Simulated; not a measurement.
The parent structure is ZnSe in the zinc blende structure (space group F-43m, No. 216; a = 5.7330 Å). Axes: x, y, z lie along the cube axes.

Perturbation: the cell is compressed by 0.59 % along x with no lateral relaxation, atoms relaxed at fixed cell.

Levels (PAW): PBE (420 eV, scalar-relativistic without spin-orbit coupling); r2SCAN (500 eV, no spin-orbit coupling); HSE06 (420 eV, no spin-orbit coupling); PBE+SOC (420 eV, with spin-orbit coupling).

At the geometry relaxed with PBE, these levels gave the following band gaps, in shuffled order: (a) 2.27 eV, (b) 1.73 eV, (c) 1.16 eV, (d) 1.04 eV.

**Question.** Match each gap to its level.

**Answer.** (a) HSE06; (b) r2SCAN; (c) PBE; (d) PBE+SOC.

Single points use the geometry relaxed with PBE. Differences between runs with and without spin-orbit coupling are approximate. The cells carry an imposed strain or load. No phonon test of stability was made.
